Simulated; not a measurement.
```
CELL_PARAMETERS angstrom
      4.21183     0.00000     0.00000
     -2.10592     3.64756     0.00000
      0.00000     0.00000    24.10472
ATOMIC_POSITIONS crystal
  In 0.00000 0.00000 0.00005
  P  0.00000 0.00000 0.10740
  In 0.66667 0.33333 0.14304
  P  0.66667 0.33333 0.25006
  In 0.33333 0.66667 0.28576
  P  0.33333 0.66667 0.39282
  In 0.00000 0.00000 0.42854
  P  0.00000 0.00000 0.53560
  In 0.66667 0.33333 0.57130
  P  0.66667 0.33333 0.67832
  In 0.33333 0.66667 0.71421
  P  0.33333 0.66667 0.82156
  In 0.66667 0.33333 0.85719
  P  0.66667 0.33333 0.96417
```

Computed with PBE (plane waves to 420 eV, PAW). Spin–orbit coupling is left out; PBE gaps are too small against experiment. Its k-point mesh 9×9×2, Fermi–Dirac width 0.01 eV.

Problem. Which polytype is this, and how does it compare with the cubic form?

Solution. InP 7H (hcccchc), stacking ACBACBC, hexagonality 29 %, space group P3m1 (a stacking that need not occur in nature); +1.5 meV/atom against 3C, layer spacing over a = 0.8176 (ideal 0.8165).
